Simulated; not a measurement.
A structure of (BaZrO3)4/(SrHfO3)4 cubic perovskite (001) superlattice on BaZrO3 (SrHfO3 held in this type, which need not be the stable form; untilted, as the cell's symmetry holds it, where a distortion can lie lower) off equilibrium:

```yaml
crystal:
  lattice:
    - [4.22725, 0.00000, 0.00000]
    - [0.00000, 4.22725, 0.00000]
    - [0.00000, 0.00000, 33.07399]
  atoms:
    - { symbol: Ba, position: [0.00000, 0.00000, 0.00000] }
    - { symbol: O, position: [0.50000, 0.50000, 0.00000] }
    - { symbol: Zr, position: [0.50000, 0.50000, 0.06391] }
    - { symbol: O, position: [0.50000, 0.00000, 0.06391] }
    - { symbol: O, position: [0.00000, 0.50000, 0.06391] }
    - { symbol: Ba, position: [0.00000, 0.00000, 0.12781] }
    - { symbol: O, position: [0.50000, 0.50000, 0.12781] }
    - { symbol: Zr, position: [0.50000, 0.50000, 0.19172] }
    - { symbol: O, position: [0.50000, 0.00000, 0.19172] }
    - { symbol: O, position: [0.00000, 0.50000, 0.19172] }
    - { symbol: Ba, position: [0.00000, 0.00000, 0.25562] }
    - { symbol: O, position: [0.50000, 0.50000, 0.25562] }
    - { symbol: Zr, position: [0.50000, 0.50000, 0.31953] }
    - { symbol: O, position: [0.50000, 0.00000, 0.31953] }
    - { symbol: O, position: [0.00000, 0.50000, 0.31953] }
    - { symbol: Ba, position: [0.00000, 0.00000, 0.38344] }
    - { symbol: O, position: [0.50000, 0.50000, 0.38344] }
    - { symbol: Zr, position: [0.50000, 0.50000, 0.44734] }
    - { symbol: O, position: [0.50000, 0.00000, 0.44734] }
    - { symbol: O, position: [0.00000, 0.50000, 0.44734] }
    - { symbol: Sr, position: [0.00000, 0.00000, 0.50984] }
    - { symbol: O, position: [0.50000, 0.50000, 0.50984] }
    - { symbol: Hf, position: [0.50000, 0.50000, 0.57094] }
    - { symbol: O, position: [0.50000, 0.00000, 0.57094] }
    - { symbol: O, position: [0.00000, 0.50000, 0.57094] }
    - { symbol: Sr, position: [0.00000, 0.00000, 0.63203] }
    - { symbol: O, position: [0.50000, 0.50000, 0.63203] }
    - { symbol: Hf, position: [0.50000, 0.50000, 0.69312] }
    - { symbol: O, position: [0.50000, 0.00000, 0.69312] }
    - { symbol: O, position: [0.00000, 0.50000, 0.69312] }
    - { symbol: Sr, position: [0.00000, 0.00000, 0.75422] }
    - { symbol: O, position: [0.50000, 0.50000, 0.75422] }
    - { symbol: Hf, position: [0.50000, 0.50000, 0.81531] }
    - { symbol: O, position: [0.50000, 0.00000, 0.81531] }
    - { symbol: O, position: [0.00000, 0.50000, 0.81531] }
    - { symbol: Sr, position: [0.00000, 0.00000, 0.87641] }
    - { symbol: O, position: [0.50000, 0.50000, 0.87641] }
    - { symbol: Hf, position: [0.50000, 0.50000, 0.93750] }
    - { symbol: O, position: [0.50000, 0.00000, 0.93750] }
    - { symbol: O, position: [0.00000, 0.50000, 0.93750] }
```

Calculation: PBE (plane waves to 420 eV, PAW). No spin–orbit coupling. Its k-point mesh 6×6×1, Fermi–Dirac width 0.01 eV.

Q: What forces act on the atoms (eV/Å, in the order given), and what is the pressure?

A: 
```
atom     Fx     Fy      Fz
----  -----  -----  ------
Ba1   0.000  0.000   0.122
O2    0.000  0.000   0.484
Zr3   0.000  0.000   0.034
O4    0.000  0.000   0.001
O5    0.000  0.000   0.001
Ba6   0.000  0.000  -0.002
O7    0.000  0.000  -0.002
Zr8   0.000  0.000  -0.001
O9    0.000  0.000   0.001
O10   0.000  0.000   0.001
Ba11  0.000  0.000  -0.003
O12   0.000  0.000  -0.003
Zr13  0.000  0.000   0.006
O14   0.000  0.000   0.003
O15   0.000  0.000   0.003
Ba16  0.000  0.000  -0.019
O17   0.000  0.000  -0.083
Zr18  0.000  0.000  -0.300
O19   0.000  0.000   0.181
O20   0.000  0.000   0.181
Sr21  0.000  0.000  -0.072
O22   0.000  0.000  -0.653
Hf23  0.000  0.000  -0.041
O24   0.000  0.000   0.003
O25   0.000  0.000   0.003
Sr26  0.000  0.000  -0.001
O27   0.000  0.000   0.002
Hf28  0.000  0.000  -0.002
O29   0.000  0.000   0.001
O30   0.000  0.000   0.001
Sr31  0.000  0.000   0.001
O32   0.000  0.000   0.008
Hf33  0.000  0.000  -0.010
O34   0.000  0.000  -0.002
O35   0.000  0.000  -0.002
Sr36  0.000  0.000   0.025
O37   0.000  0.000   0.121
Hf38  0.000  0.000   0.417
O39   0.000  0.000  -0.202
O40   0.000  0.000  -0.202
```

Pressure: -0.50 GPa.
